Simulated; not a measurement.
Starting geometry of a relaxation of a model of amorphous Si24O48C, as a relaxation without the moments of this run left it. It is a model cell: composition and starting density were chosen by hand, and all elements were melted together.

```
CO48Si24
1.0
   10.60140     0.07569     0.01902
    0.07569    10.51764    -0.12164
    0.01902    -0.12164     9.84455
Si O C
24 48 1
Cartesian
  9.55334   0.10683   0.58213
  9.21270   6.59617   5.95878
  1.08892  10.37998   2.48158
  5.38849   2.48391   1.11532
  4.40881   7.39085   1.10327
  4.66321   3.83842   5.89264
  4.29774  10.38373   2.10521
  0.06446   3.90847   6.70509
 10.50469   8.72383   4.57623
  2.62736   5.31813   7.51048
  5.83081   9.47686   6.87332
  3.55718   1.33556   6.95840
 10.17930   2.47063   3.97799
  1.86220   4.17222   0.51160
  7.75304   6.39104   3.36262
  3.23608   8.13423   8.24476
  4.97936   5.02553   2.89229
  9.30536   2.91354   9.18750
  1.16285  10.01176   6.93828
  6.50246   3.65256   8.24152
  9.97899   4.78545   1.84078
  7.40251   9.18306   4.25418
  8.85737   9.22803   7.81180
  7.69507   1.13305   2.82101
  8.98434   7.75784   7.09012
  8.60863   2.04313   3.81250
  6.05371   3.42777   6.68077
  3.28387   7.78402  -0.02111
  0.57881  10.46335   0.93728
  2.10611   9.30434   8.09019
  4.69752   3.71678   1.94652
  9.15977   9.23079   9.42160
  1.53844   4.57258   6.56473
  2.70993  10.27485   2.43744
  6.54798   5.44860   2.82743
  3.76076   2.47939   5.75845
 10.42882   2.90192   5.53080
  7.99047   3.04152   8.26507
  9.59997   5.21205   6.69287
  7.30261   9.80200   7.59260
  6.31953   8.82527   5.43794
  9.14920   3.98680   0.66422
  0.73351   5.28166   1.10829
 10.15599  10.20041   7.33340
 10.37196   7.12800   4.91221
  0.54914   1.15059   3.51502
  0.45194   8.98665   3.06810
  5.43049   6.34793   0.26969
  7.21738   7.31423   9.25333
  4.82014   0.27854   6.68628
  4.48451   1.08854   1.10448
  5.64219   2.89847   9.42334
  6.81315   0.08745   3.72755
  9.43344   1.37806   9.62624
 10.56900   3.30006   8.21514
  7.93878   6.21898   4.98991
  4.70111   4.57689   4.43821
  4.86369   8.87541   1.66664
  8.61567   0.16793   1.90515
  1.08810   9.20533   5.52804
  6.65528   5.28662   8.48709
  4.77427   8.50425   7.72066
  2.57925   6.93090   7.36757
  6.78178   2.10548   1.88902
  9.05710   5.96468   2.47836
  8.97536   9.37303   4.75618
  7.39279   7.97541   3.14498
  4.07456   6.32729   2.34229
  4.08322   4.91212   6.95534
  1.96956   0.85133   6.73987
  2.48420   4.87576   9.06170
 10.44642   3.75735   3.02228
  6.49609   6.35169   9.28437
```

Calculation: PBE, scalar-relativistic without spin-orbit coupling (plane waves to 420 eV, PAW). Sampling: the zone centre alone; Fermi-Dirac width 0.01 eV; collinear spin, started from moments on atoms (at the end a net moment of 0.0 μB, with unpaired spins of both signs, a broken-symmetry state; no other order was tried). The cell may change its shape at fixed volume.

Cut-offs for bonds: Si-Si 2.60 Å, Si-O 1.90 Å, Si-C 2.19 Å, O-O 1.58 Å, O-C 1.70 Å, C-C 1.78 Å. Two cations that share two anions don't count as bonded, nor two that share one unless they lie closer than Si-Si 2.38 Å, Si-C 2.00 Å, C-C 1.63 Å.

**Question.** What does the relaxation do?

**Answer.** The energy falls by 7 meV/atom in 36 steps, and the largest force component goes from 0.46 to 0.023 eV/Å. Self-consistency was reached. Stress components of up to 0.8 GPa stay. Mean coordination at one set of cut-offs (metal atoms count anions alone where O, N, F or Cl are present): Si 3.83 to 3.83, O 1.98 to 1.98, C 3.00 to 3.00.

**Question.** How do the atoms move (Å, apart from the cell's own change and a common shift)?

**Answer.** 
| atom | dx | dy | dz |
|---|---|---|---|
| O49 | 0.70 | -1.14 | 0.14 |
| O48 | 0.61 | 0.89 | 0.05 |
| O61 | -0.76 | -0.09 | 0.52 |
| O38 | -0.09 | 0.37 | 0.20 |
| C73 | 0.23 | -0.20 | 0.23 |
| O54 | -0.28 | -0.01 | -0.14 |
| O42 | 0.13 | -0.17 | 0.21 |
| O52 | -0.08 | -0.28 | -0.06 |
| O68 | 0.22 | -0.01 | -0.18 |
| O69 | -0.10 | 0.11 | -0.22 |
| Si5 | 0.18 | 0.14 | -0.03 |
| O72 | 0.09 | 0.09 | 0.19 |
| Si20 | -0.17 | 0.04 | 0.14 |
| Si7 | -0.14 | 0.05 | 0.16 |
| O35 | 0.15 | -0.03 | -0.14 |
| O58 | -0.09 | 0.10 | 0.15 |
| O57 | 0.17 | -0.01 | -0.10 |
| O29 | -0.13 | 0.12 | -0.06 |
| O28 | 0.17 | -0.04 | -0.06 |
| Si17 | 0.14 | 0.00 | -0.10 |
| O51 | -0.11 | 0.00 | 0.13 |
| O27 | -0.06 | 0.13 | 0.09 |
| O47 | -0.15 | 0.04 | -0.06 |
| O34 | -0.16 | 0.00 | -0.03 |
| Si1 | -0.14 | 0.04 | -0.07 |
| O37 | -0.08 | -0.09 | 0.10 |
| Si3 | -0.14 | 0.04 | -0.05 |
| O65 | 0.15 | 0.04 | 0.01 |
| Si21 | 0.12 | -0.01 | 0.09 |
| O43 | 0.11 | -0.08 | 0.02 |
| Si18 | -0.09 | 0.05 | 0.08 |
| O71 | 0.08 | -0.09 | -0.05 |
| O62 | 0.01 | -0.04 | -0.12 |
| O32 | -0.12 | 0.00 | -0.02 |
| O31 | 0.03 | 0.04 | -0.11 |
| Si15 | 0.10 | 0.02 | -0.07 |
| O55 | -0.09 | 0.02 | 0.06 |
| Si14 | 0.05 | -0.08 | -0.05 |
| O36 | 0.06 | 0.03 | -0.09 |
| Si12 | 0.03 | 0.02 | -0.10 |
| O63 | -0.09 | -0.01 | 0.03 |
| O41 | -0.04 | -0.03 | -0.08 |
| Si4 | -0.06 | -0.07 | 0.00 |
| Si6 | 0.02 | 0.06 | -0.07 |
| O26 | -0.03 | 0.08 | -0.04 |
| O67 | 0.07 | 0.01 | -0.06 |
| Si8 | -0.08 | -0.02 | 0.04 |
| O44 | 0.05 | -0.07 | 0.01 |
| O46 | -0.09 | 0.02 | 0.00 |
| Si11 | -0.01 | -0.01 | -0.09 |
| O25 | -0.07 | -0.04 | 0.02 |
| O40 | 0.00 | -0.02 | -0.08 |
| O60 | 0.01 | 0.05 | -0.07 |
| O33 | -0.07 | -0.04 | 0.01 |
| O30 | 0.07 | 0.00 | -0.04 |
| O59 | -0.07 | 0.03 | -0.02 |
| O39 | -0.05 | -0.02 | -0.04 |
| Si16 | 0.04 | -0.03 | -0.05 |
| Si13 | -0.03 | 0.02 | 0.05 |
| O64 | -0.06 | 0.00 | 0.02 |
| Si10 | -0.04 | -0.01 | -0.05 |
| Si19 | 0.05 | -0.01 | -0.03 |
| O56 | 0.00 | 0.01 | -0.06 |
| O66 | -0.02 | 0.01 | 0.05 |
| O45 | 0.00 | 0.04 | 0.04 |
| O70 | 0.04 | 0.00 | -0.03 |
| Si23 | -0.01 | -0.01 | -0.05 |
| Si9 | -0.03 | 0.03 | -0.01 |
| Si24 | -0.03 | 0.03 | 0.00 |
| Si22 | 0.00 | 0.00 | -0.04 |
| O50 | 0.01 | 0.01 | -0.03 |
| O53 | 0.01 | 0.01 | 0.02 |
| Si2 | -0.02 | 0.00 | -0.01 |
